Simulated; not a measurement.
# CuRhO2: response to strain

The parent structure is CuRhO$_{2}$ (space group R-3m, No. 166; a = 3.0712 Å, c = 16.9149 Å (hexagonal axes)). Axes: x lies along a and z along c of the hexagonal cell.

Strains are applied to the cell and any free atomic positions relax; under biaxial strain the out-of-plane vector relaxes too.

Method: PBEsol (PAW; 420 eV plane waves; scalar-relativistic without spin-orbit coupling).

Notes on the quantities. pressure: mean of the normal stresses, compression positive; energy relative to the base: free energy F.

```tsv
case	volume per atom	pressure	energy relative to the base	gap character
base	11.51 Å³	0.0 kbar	0 meV/atom	indirect, S₂–F (13 % along) → k = (0.083, 0.417, 0.417) in the run's primitive reciprocal basis
biaxial strain −1.08 %, plane normal [001], relaxed out of plane	11.37 Å³	15.5 kbar	+1.8 meV/atom	indirect, S₂–F (13 % along) → k = (0, 1/3, -0.417) in the run's primitive reciprocal basis
biaxial strain −0.93 %, plane normal [001], relaxed out of plane	11.39 Å³	13.3 kbar	+1.3 meV/atom	indirect, S₂–F (13 % along) → k = (0, 1/3, -0.417) in the run's primitive reciprocal basis
tensor shear ε_xy = +0.84 %	11.51 Å³	0.0 kbar	+0.6 meV/atom	indirect, k = (0.417, 0.083, -1/3) in the run's primitive reciprocal basis → k = (0.083, 0.417, 0.417) in the run's primitive reciprocal basis
```

Whether these cells are dynamically stable was not tested. No Hubbard U is applied. All final runs are without spin polarisation. Labels are those of the standard path for the cell's own space group. The unlabelled k-points are points of the 12 × 12 × 12 mesh. The sheared cell has lower symmetry and so another standard path, so the different place of its valence-band maximum may come from the sampling and need not be an effect of the shear. The biaxially strained cells use another choice of primitive vectors than the base, so their k coordinates can't be compared directly with the base's: their conduction-band minimum lies at a point equivalent by symmetry to that of the base.
